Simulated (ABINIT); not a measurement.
ABINIT 10.0.3, DFT, PBE, plane waves, JTH v2.0 PBE PAW: rutile TiO2 (Ti4O8), 12 atoms. Basis and mesh were picked for this test and aren't claimed converged.

```
Item                                                               Result
----------------------------------------  -------------------------------
cell                                      9.19, 4.59, 2.96 Å; 90, 90, 90°
task                                                                  scf
ecut                                                                22 Ha
pawecutdg                                                           44 Ha
nband                                                                  64
k mesh (ngkpt)                                                      4×6×6
shiftk                                                              0×0×0
nstep                                                                 100
tolvrs                                                              1e-09
occopt                                                                  1
diemac                                                                 12
prtwf                                                                   0
prtden                                                                  0
paral_kgb                                                               1
ranks over k-points and spins (np_spkpt)                                2
ranks over bands (npband)                                              16
ranks over FFT planes (npfft)                                           3
bands a rank in one block (bandpp)                                      1
wfoptalg                                                               14
nline                                                         4 (default)
iscf                                                         17 (default)
npulayit                                                      7 (default)
diemix                                                      0.7 (default)
dielng                                                  1.07748 (default)
kptopt                                                        1 (default)
k-points after symmetry                                                48
bands                                                                  64
symmetry operations                                                    16
```

Hardware: Intel Xeon 6 (Granite Rapids), 96 cores on 1 socket, 2 hardware threads a core, 3 L3 cache groups, 3 NUMA nodes.

Run on 96 ranks, it takes 20 s from launch to exit:

```bash
OMP_NUM_THREADS=1 mpirun -np 96 abinit run.abi
```

From its output:

```
 Symmetries : the unit cell is not primitive
================================================================================
 Values of the parameters that define the memory need of the present run
     intxc =       0    ionmov =       0      iscf =      17    lmnmax =      18
     lnmax =       6     mgfft =      75  mpssoang =       3    mqgrid =    5185
     natom =      12  nloc_mem =       2    nspden =       1   nspinor =       1
    nsppol =       1      nsym =      16    n1xccc =       1    ntypat =       2
    occopt =       1   xclevel =       2
-    mband =          64        mffmem =           1         mkmem =          24
       mpw =          87          nfft =       27000          nkpt =          48
Pmy_natom=         1
 PAW method is used; the additional fine FFT grid is defined by:
   mgfftf=       108    nfftf =     69984
================================================================================
P This job should need less than                      36.694 Mbytes of memory.
-          fftalg         312
           istwfk        2    0    1    0    0    0    0    0    0    1
            ngfft          75      45      24
          ngfftdg         108      54      36
-          npband          16
-           npfft           3
-        np_spkpt           2
        paral_kgb           1
         wfoptalg          14
-   mpi_nproc: 96, omp_nthreads: -1 (-1 if OMP is not activated)
solver: {iscf: 17, nstep: 100, nline: 4, wfoptalg: 14, }
...
-<BEGIN_TIMER mpi_nprocs = 96, omp_nthreads = 1, mpi_rank = 0>
- cpu_time =           19.3, wall_time =           19.3
-
- routine                                    cpu     %          wall   %        number of calls
-                                                                                (-1=no count)
- fourwf%(pot)                              4.038   0.2         4.042   0.2           7680
- nonlop(apply)                             2.913   0.2         2.916   0.2           7680
- pspini                                    0.836   0.0         0.836   0.0              1
- vtowfk(contrib)                           0.692   0.0         0.692   0.0            336
- xc:pot/=fourdp                            0.459   0.0         0.459   0.0             15
- vtowfk(ssdiag)                            0.427   0.0         0.427   0.0             -1
- fourdp                                    0.416   0.0         0.417   0.0            257
- ewald                                     0.192   0.0         0.192   0.0              1
- vtorho(MPI)                               0.173   0.0         0.174   0.0             14
- stress                                    0.129   0.0         0.129   0.0              1
- ewald2 (+vdw_dftd)                        0.123   0.0         0.123   0.0              1
- pawinit                                   0.122   0.0         0.122   0.0              2
- pawmkrho                                  0.109   0.0         0.109   0.0             14
- prep_bandfft_tabs                         0.070   0.0         0.070   0.0             48
- pawdenpot                                 0.066   0.0         0.066   0.0             14
- getghc(/=fourXX,nonlop,fock_XX)           0.047   0.0         0.047   0.0             -1
- get_dtsets_pspheads                       0.040   0.0         0.040   0.0              1
- abinit(outvars)                           0.023   0.0         0.023   0.0              1
- symrhg(no FFT)                            0.020   0.0         0.020   0.0             14
- pawdij/symdij                             0.017   0.0         0.017   0.0             14
- abinit(after driver)                      0.015   0.0         0.015   0.0              1
- forces                                    0.011   0.0         0.011   0.0              1
- vtorho:pawmkrhoij                         0.010   0.0         0.010   0.0             14
- newkpt(excl. rwwf   )                     0.008   0.0         0.008   0.0             -1
- abinit(init,iofn1,herald)                 0.006   0.0         0.006   0.0              1
- nhatgrid                                  0.006   0.0         0.006   0.0              2
- mkffnl                                    0.006   0.0         0.006   0.0             48
- pawmkrho:symrhoij                         0.005   0.0         0.005   0.0             14
- setsym                                    0.005   0.0         0.005   0.0              1
- abinit(chkinp,chkvars)                    0.004   0.0         0.004   0.0              1
- vtowfk  (1)                               0.002   0.0         0.002   0.0            336
- kpgsph                                    0.002   0.0         0.002   0.0             72
- others (128)                              0.001   0.0         0.001   0.0             -1
-<END_TIMER>
[partitions, summed over ranks]
 Partitioning of scfcv_core
- scfcv_core                             1755.024  94.6      1755.176  94.6             96
- scfcv_core(setvtr)                       24.404   1.3        24.407   1.3           1344
- scfcv_core(loop, PAW)                     8.629   0.5         8.629   0.5           1344
- scfcv_core(vtorho(f))                  1610.093  86.8      1610.218  86.8           1344
- scfcv-scprqt                              0.614   0.0         0.619   0.0           1344
- scfcv_core(qui loop)                      1.129   0.1         1.135   0.1           1344
- scfcv_core(mix den - newrho)             11.761   0.6        11.764   0.6           1248
- scfcv_core(rhotov)                       67.002   3.6        67.005   3.6           1248
- scfcv_core(afterscfloop)                 30.399   1.6        30.405   1.6             96
- scfcv_core(outscfcv)                      0.843   0.0         0.845   0.0             96
- subtotal                               1755.024  94.6      1755.176  94.6
 Partitioning of vtorho
- vtorho                                 1610.083  86.8      1610.208  86.8           1344
- vtorho(bef. spin loop)                    0.727   0.0         0.729   0.0           1344
- vtorho(bef. kpt  loop)                    7.249   0.4         7.252   0.4           1344
- vtorho(bef. vtowfk)                       3.736   0.2         3.739   0.2          32256
- vtowfk                                 1556.003  83.9      1556.118  83.9          32256
- vtorho(aft. kpt loop)                     2.034   0.1         2.035   0.1           1344
- vtorho(MPI)                              24.161   1.3        24.162   1.3           1344
- vtorho(mkrho 2)                          15.716   0.8        15.722   0.8           2688
- subtotal                               1610.083  86.8      1610.208  86.8
 Partitioning of vtowfk
- vtowfk                                 1556.003  83.9      1556.118  83.9          32256
- lobpcgwf                               1449.168  78.1      1449.277  78.1          36864
- vtowfk(subdiago)                         37.397   2.0        37.412   2.0          36864
- vtowfk(2)                                 3.172   0.2         3.161   0.2            -96
- prep_nonlop%vtowfk                       23.828   1.3        23.828   1.3         129024
- prep_fourwf%vtow                         31.014   1.7        31.008   1.7         129024
- vtowfk(3)                                11.198   0.6        11.205   0.6            -96
- subtotal                               1556.003  83.9      1556.118  83.9
 Partitioning of getghc
- getghc                                  660.049  35.6       660.093  35.6         752640
- fourwf%getghc                           380.365  20.5       380.391  20.5         737280
- nonlop%getghc                           275.824  14.9       275.885  14.9         737280
- getghc(/=fourXX,nonlop,fock_XX)           3.861   0.2         3.817   0.2            -96
- subtotal                                660.049  35.6       660.093  35.6
```

Times are wall-clock medians of two to five runs, from launch to exit, with nothing else on the machine. Unless noted, each process is bound to its own block of adjacent cores. The times hold for this build (conda-forge: MPICH, OpenBLAS, FFTW3, no OpenMP, no ScaLAPACK). Scratch files lie in a memory file system.

**Question.** Read the timing block: which change would cut the largest part, on the same cores and with the result kept within 1.0 meV/atom in energy, 10 meV/Å in forces (largest component), 0.050 GPa in pressure?

**Answer.** The largest part is solving the bands at each k-point (vtowfk), 81 % of the time from launch to exit. One change that relieves it (others may too): going from np_spkpt = 2, npband = 16, npfft = 3 to np_spkpt = 12, npband = 4, npfft = 2, one of the fastest of the measured ones that keep the result: 20 s to 13 s (1.5× as fast). The largest move is in solving the bands at each k-point (vtowfk): 16 s to 8.4 s. What the program resolved moves too: np_spkpt from 2 to 12, npband from 16 to 4, npfft from 3 to 2, FFT grid from 75×45×24 to 75×40×24. SCF iterations go from 14 to 15. These two results differ by: energy under 0.001 meV/atom, forces (largest component) 0.0026 meV/Å, pressure under 0.001 GPa. Others tried: np_spkpt = 8, npband = 4, npfft = 3, bandpp = 1, wfoptalg = 14 (14 s); np_spkpt = 6, npband = 8, npfft = 2, bandpp = 1, wfoptalg = 14 (14 s); np_spkpt = 16, npband = 2, npfft = 3, bandpp = 1, wfoptalg = 14 (14 s); np_spkpt = 48, npband = 2, npfft = 1, bandpp = 32, wfoptalg = 114 (14 s); np_spkpt = 24, npband = 4, npfft = 1, bandpp = 16, wfoptalg = 114 (14 s); np_spkpt = 4, npband = 8, npfft = 3, bandpp = 1, wfoptalg = 14 (15 s); np_spkpt = 3, npband = 16, npfft = 2, bandpp = 1, wfoptalg = 14 (17 s); np_spkpt = 1, npband = 16, npfft = 6, bandpp = 1, wfoptalg = 14 (28 s). 2 planned settings were not run, for want of time.
